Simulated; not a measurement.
A 85-atom cell of O on the N site + 1 H in beta Si3N4, charge +1, off equilibrium (a step of a relaxation). The numbers are results of PBE, PAW (plane waves to 420 eV), not measurements. 2×2×2 shifted k-points, spin-polarised from a moment of 1 μB. The relaxation began from the geometry relaxed at the charge before, with small random moves. Other starts of this defect can end lower.

```
85
Lattice="7.664 0.000 0.000 0.000 13.274 0.000 0.000 0.000 8.780" Properties=species:S:1:pos:R:3 pbc="T T T"
Si     0.259     2.553     0.737
Si     1.508     5.475     0.735
Si     1.586     8.164     2.182
Si     2.221    11.730     0.733
Si     2.478     1.133     2.203
Si     3.657     3.917     2.203
Si     4.022     9.334     0.732
Si     5.220    12.097     0.733
Si     5.450     1.505     2.206
Si     6.070     5.099     0.714
Si     6.228     7.866     2.271
Si     7.446    10.579     2.197
O      0.078     4.328     0.749
N     -0.017     8.843     2.204
N      1.057     2.163     2.209
N      1.377    11.284     2.197
N      1.405     6.405     2.185
N      2.420     0.193     0.734
N      2.433     8.623     0.732
N      2.845     4.413     0.730
N      3.857     2.197     2.193
N      3.826    11.056     0.733
N      4.807     8.809     2.200
N      5.250     4.655     2.174
N      5.256    13.051     2.196
N      6.372     6.869     0.732
N      6.296     1.984     0.735
N      6.630    11.068     0.733
Si     0.227     2.675     3.667
Si     1.406     5.447     3.664
Si     1.578     8.152     5.122
Si     2.219    11.729     3.663
Si     2.462     1.148     5.123
Si     3.641     3.927     5.117
Si     4.005     9.321     3.671
Si     5.215    12.093     3.661
Si     5.450     1.509     5.125
Si     6.078     5.101     3.659
Si     6.249     7.800     5.120
Si     7.441    10.568     5.124
N      0.012     4.404     3.629
N     -0.022     8.837     5.123
N      1.049     2.180     5.123
N      1.373    11.278     5.124
N      1.411     6.409     5.119
N      2.429     0.189     3.665
N      2.418     8.603     3.659
N      2.832     4.439     3.650
N      3.851     2.200     5.122
N      3.820    11.048     3.660
N      4.831     8.813     5.123
N      5.237     4.638     5.118
N      5.250    13.051     5.123
N      6.231     6.837     3.663
N      6.301     1.958     3.659
N      6.628    11.070     3.660
Si     0.226     2.672     6.579
Si     1.402     5.447     6.573
Si     1.587     8.159     8.063
Si     2.219    11.729     6.584
Si     2.477     1.133     8.046
Si     3.644     3.909     8.034
Si     4.006     9.319     6.576
Si     5.216    12.092     6.585
Si     5.452     1.505     8.044
Si     6.079     5.099     6.582
Si     6.230     7.859     7.973
Si     7.445    10.575     8.050
N      0.011     4.402     6.611
N     -0.016     8.838     8.040
N      1.057     2.167     8.041
N      1.375    11.283     8.050
N      1.407     6.399     8.060
N      2.429     0.190     6.583
N      2.420     8.599     6.587
N      2.823     4.436     6.582
N      3.857     2.193     8.054
N      3.821    11.047     6.588
N      4.810     8.804     8.047
N      5.230     4.657     8.052
N      5.260    13.051     8.051
N      6.229     6.835     6.575
N      6.299     1.960     6.588
N      6.629    11.069     6.588
H     -0.186     7.053     0.741
```

Which atoms (counted from 1) feel the largest forces, and how much energy is released by the end of this relaxation?


```
atom     Fx     Fy     Fz  size (eV/Å)
----  -----  -----  -----  -----------
Si59  -0.31  -0.24   0.38         0.54
Si3   -0.29  -0.22  -0.39         0.53
N17    0.06  -0.41   0.33         0.53
Si10  -0.48  -0.10   0.11         0.50
N73    0.02  -0.35  -0.32         0.48
O13    0.14   0.38  -0.09         0.42
```
Relaxation lowers the energy by 0.80 eV.
